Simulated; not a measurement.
AlBiO3 (model structure, from the tetragonal perovskite type, P4mm, No. 99), treated with G0W0@PBEsol (plane waves, hard PAW, contour deformation).

The same calculation (at the PBEsol cell, 11.708 Å³/atom) with different numerical settings; throughout: k mesh 2×2×2:

```tsv
run	response cutoff (eV)	empty bands	quasiparticle gap on the mesh (eV)	quasiparticle gap at Γ (eV)	rough time
1	100	244	2.376	6.741	50 core-s
2	150	449	2.504	6.816	2 core-min
3	200	691	2.596	6.884	5 core-min
4	250	965	2.650	6.926	10 core-min
5	300	1269	?	?	20 core-min
```

Q: Some entries are withheld; supply them.

A: 
- 5, quasiparticle gap on the mesh (eV): 2.686
- 5, quasiparticle gap at Γ (eV): 6.958

In the column quasiparticle gap on the mesh (eV) the first row differs from the last by -0.310 and the next to last by -0.036.

The last row is no converged limit: other settings stay fixed.

Spin–orbit coupling is not included.

Note: filled d or f shells below the valence bands can shift G0W0 gaps through exchange with them, which wasn't tested here.

A model structure was made by putting elements into a prototype or built by hand; it is no filed structure, need not be a known phase, and can be a saddle point held by its symmetry.
